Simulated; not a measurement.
Step by step: formation energy of Ni_Al in Al (fcc, Fm-3m)

Subject: the formation energy of Ni_Al in Al (fcc, Fm-3m). Reaction: 63 Al (fcc) + Ni (fcc) → cell A.

A: a supercell of 64 sites of Al (fcc, Fm-3m) with Ni on an Al site (12 Al at 2.79 Å); spin state with PBE: no moments.

Ni (fcc, Fm-3m), 1 atom in the cell; spin state with PBE: net moment 0.6 μB a cell.

Method: PAW, neutral cells at 0 K with nuclei at rest, on structures from PBE. The program runs with its PAW set soft_1. Other levels take these structures. The lattices are those relaxed with PBE, so at other levels the solids can be strained, which adds to the spread. Larger cells are relaxed from a start prepared with the learned potential CHGNet, on a coarser mesh till forces fall under 0.03 eV/Å, which some starts already meet. A dispersion term (D3(BJ), or D4 for r2SCAN) was computed beside these levels and is taken off wherever the name lacks it. Space groups of crystals are read within 0.01 Å. Spin states are those reached from the starting moments, not proven ground states. Mesh and cell size may move defect energies by 0.1 eV or more. Cell A has symmetry Fm-3m within 0.02 Å and got no random move, so less symmetric positions, which may lie lower, weren't tried.

Total energies of the cells in eV, at zero smearing width. They compare only within one column; the weights balance every element.

```csv
cell,atoms,weight,r2SCAN,PBEsol
A: Al:Ni_Al,64,+1,-39891.79183,-38852.36369
Al (fcc),64,−63/64,-34586.38514,-33571.36085
Ni (fcc),1,−1,-5845.28226,-5804.96251
```

r2SCAN: (-39891.79183) − 63/64 × (-34586.38514) − (-5845.28226) = -0.537 eV.

PBEsol: (-38852.36369) − 63/64 × (-33571.36085) − (-5804.96251) = -0.593 eV.
